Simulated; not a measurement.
Subject: the surface energy of the Pt(111) slab, the mean of its two faces. Reaction: 16 Pt (fcc) → cell A.

A: a slab of Pt (fcc, Fm-3m) cut along (111), 16 atoms, hexagonal cell of 2.81 Å (6.8 Å²), symmetry P-3m1 within 0.02 Å, 34.4 Å thick under 16 Å of vacuum, in-plane vectors held at the crystal's; planes from bottom to top: Pt × 16; all atoms within 0.5 Å of the crystal's sites, in a cell too small to show a reconstruction; spin state with PBE: run without spin.

Method: PAW, neutral cells at 0 K with nuclei at rest, on structures from PBE. The program runs with its PAW set soft_1. Other levels take these structures. The lattices are those relaxed with PBE, so at other levels the solids can be strained, which can shift their values. No value holds a dispersion term: those computed with PBE (D3(BJ)) and r2SCAN (D4) are taken off, and the other levels were run without one. Space groups of crystals are read within 0.01 Å. Spin-orbit coupling is left out.

Measured surface energy, not of this face alone: 2.49 J/m² (liquid surface tension extrapolated to 0 K by a phenomenological method; average over faces; as tabulated in Patra and co-workers, 2017, arXiv:1702.08515). It is no value for one ideal face, so it sets the scale and ranks no level.

Task: What do the levels (PBE, LDA, PBEsol, RPBE, r2SCAN) give beside the measured value?

Result: 
| Functional | computed (J/m²) | computed less measured |
|---|---|---|
| PBE | 1.52 | -0.97 |
| LDA | 2.14 | -0.35 |
| PBEsol | 1.94 | -0.55 |
| RPBE | 1.27 | -1.22 |
| r2SCAN | 1.76 | -0.73 |

The levels shown span 0.87 J/m², from RPBE (1.27) to LDA (2.14).
